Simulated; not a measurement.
BP: biaxial strain +0.83 %, plane normal [111], relaxed out of plane

The reference is BP in the zinc blende structure (space group F-43m, No. 216; a = 4.548 Å). Axes: x, y, z lie along the cube axes.

The change: tensile biaxial strain of 0.83 % in the plane normal to [111], as in epitaxy on a mismatched substrate; the out-of-plane cell vector and the atoms relax.

Computed with PBE, PAW, 420 eV (without spin-orbit coupling). k-mesh 12×12×12 (Γ-centred); smearing 0.05 eV (Fermi–Dirac).

```csv
quantity,base,changed,shift
volume per atom,11.76 Å³,11.94 Å³,+0.18 Å³
space group,F-43m (No. 216),R3m (No. 160),–
shortest interatomic distance,1.969 Å,1.971 Å,+0.0010 Å
energy relative to the base (free energy F),0 meV/atom,+2.2 meV/atom,+2.2 meV/atom
"pressure (mean of the normal stresses, compression positive)",0.01 GPa,-2.34 GPa,-2.35 GPa
band gap,1.25 eV,1.22 eV,-0.03 eV
gap character,–,"indirect, Γ → F–Γ (17 % along)",–
smallest direct gap,3.39 eV,3.27 eV,-0.12 eV
hole mass,–,"0.14 mₑ out of plane, 0.60 mₑ in plane (at Γ)",–
"valence-band top at Γ (three highest levels, from the VBM)","0.00, 0.00, 0.00 eV","0.00, -0.07, -0.07 eV",–
out-of-plane strain,–,-0.16 %,–
ratio −ε⊥/ε∥,–,0.19,–
mean in-plane stress (compression positive),–,-3.5 GPa,–
```

Effective masses come from finite differences of ±0.01 Å⁻¹. No phonon test of stability was made. k-point labels follow each cell's own Brillouin zone.
